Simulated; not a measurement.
# Element substitutions in TiC

The reference is TiC in the rock salt structure (space group Fm-3m, No. 225; a = 4.329 Å).

Each row replaces one element on all its sites; cell and atoms are relaxed.

Computed with plane-wave PAW DFT at the r2SCAN level (unnamed code 500 eV), no spin-orbit coupling, earlier PAW set.

```
case        density  shortest interatomic distance
------  -----------  -----------------------------
base     4.90 g/cm³                        2.164 Å
C → Mo   (withheld)                        2.581 Å
C → Sn   6.35 g/cm³                     (withheld)
C → Os  12.01 g/cm³                        2.544 Å
```

Question: Some entries are withheld; estimate them.

Answer: 
- C → Mo, density: 6.95 g/cm³
- C → Sn, shortest interatomic distance: 2.792 Å

No phonon test of stability was made. As relaxed here, TiMo, TiSn and TiOs are hypothetical phases, not in the database extracts checked. All final runs are without spin polarisation.
